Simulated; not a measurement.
zincblende ZnS (F-43m) under biaxial stress in the (001) plane

Cell and atoms are relaxed with PBEsol to each stress (compression positive); bands and masses by PBE with spin-orbit coupling, rigid bands (plane waves, PAW). Strains are changes of length against the unloaded cell.

```xyz
2
Lattice="0.0000 2.6783 2.6783 2.6783 0.0000 2.6783 2.6783 2.6783 0.0000" Properties=species:S:1:pos:R:3 pbc="T T T"
Zn     0.0000     0.0000     0.0000
S      1.3391     1.3391     1.3391
```

| stress (GPa) | strain [001] (%) | strain [100] (%) | gap (eV) | mₑ* [001] | mₑ* [100] | mₕ* [001] | mₕ* [100] |
|---|---|---|---|---|---|---|---|
| -4.00 | -6.26 | 4.95 | 1.844 | 0.179 | 0.179 | 0.34 | 0.80 |
| -3.00 | -4.45 | 3.57 | 1.938 | 0.182 | 0.182 | 0.39 | 0.78 |
| -2.00 | -2.80 | 2.28 | 2.033 | 0.185 | 0.185 | 0.48 | 0.78 |
| -1.00 | -1.34 | 1.10 | 2.125 | 0.187 | 0.187 | 0.68 | 0.81 |
| 0 | 0 | 0 | 2.206 | 0.189 | 0.189 | 0.86 | 0.86 |
| 1.00 | 1.24 | -1.03 | 2.214 | 0.190 | 0.191 | 0.85 | 0.73 |
| 2.00 | 2.40 | -2.01 | 2.217 | 0.191 | 0.192 | 0.79 | 0.64 |

[001] is the normal of the loaded plane; [010] strains as [100]. Masses are conductivity masses at 300 K in electron masses.

Task: From the two loads next to zero, find the biaxial modulus and the ratio of out-of-plane to in-plane strain.

Result: Between -1.00 and 1.00 GPa the strain along [100] changes by -2.13 % and that along [001] by 2.58 %. The modulus is 2.00/0.0213 = 94 GPa and the ratio of the strains 1.21 (PBEsol, atoms relaxed). For a cubic (001) plane the ratio is 2C₁₂/C₁₁ and the modulus C₁₁ + C₁₂ − 2C₁₂²/C₁₁, which gives C₁₁ ≈ 108 GPa and C₁₂ ≈ 65 GPa.

Task: Is the response still linear at the largest tension?

Result: The modulus predicts 4.26 % at -4.00 GPa; the table has 4.95 %, so the crystal is softer there.

Task: How fast does the gap move on either side of zero load?

Result: Under tension, (2.125 − 2.206) eV over -1.00 GPa = 81 meV/GPa, or about -7.4 eV per unit strain; under compression, (2.217 − 2.206) eV over 2.00 GPa = 6 meV/GPa, or about -0.5 eV per unit strain. The two slopes part by 75 meV/GPa; gaps are resolved to about 0.01 eV, which allows 15 meV/GPa, so they differ.

Task: Take the carrier density and the relaxation time as fixed, so that ρ ∝ m*. What gauge factor (Δρ/ρ)/ε follows for current along [100] at the loads next to zero?

Result: holes at 1.00 GPa: (0.73/0.86 − 1)/-0.0103 ≈ 15. These are means over a finite load; the small-strain gauge factor differs, most where the load has already emptied the upper valleys or bands. Carriers and loads whose mass moves by under 12 % aren't resolved and aren't listed. The change of shape, which adds a term of order 1 to 2, and that of the scattering between valleys or bands are left out.

Masses are those of dilute carriers in rigid bands with one relaxation time, without polarons. Third decimals of gaps are kept for the arithmetic. Every relaxation keeps the zincblende phase (space group I-4m2 under this load), so a transition, a distortion that breaks the symmetry or fracture can't show.
